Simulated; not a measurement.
Start from BN (space group P6_3/mmc, No. 194; a = 2.500 Å, c = 6.412 Å; layered, stacked along the Cartesian z axis). Axes: x lies along a and z along c of the hexagonal cell.

Method: DFT with PBEsol-D3(BJ), PAW potentials and a 420 eV plane-wave cutoff, no spin-orbit coupling.

Strains are applied to the cell and any free atomic positions relax.

One change was made to it. Results:

The band gap drops by 0.01 eV, from 4.08 eV to 4.07 eV; the smallest direct gap drops by 0.02 eV, from 4.49 eV to 4.47 eV.

Q: Name the change that was made.
A. uniaxial strain ε_zz = −3.00 %
B. uniaxial strain ε_zz = −2.40 %
C. uniaxial strain ε_zz = −0.60 %
D. uniaxial strain ε_zz = −1.80 %

A: C, uniaxial strain ε_zz = −0.60 %. For comparison, the smallest direct gap in the other runs: uniaxial strain ε_zz = −3.00 % gives 4.38 eV; uniaxial strain ε_zz = −2.40 % gives 4.40 eV; uniaxial strain ε_zz = −1.80 % gives 4.42 eV.

Whether these cells are dynamically stable was not tested.
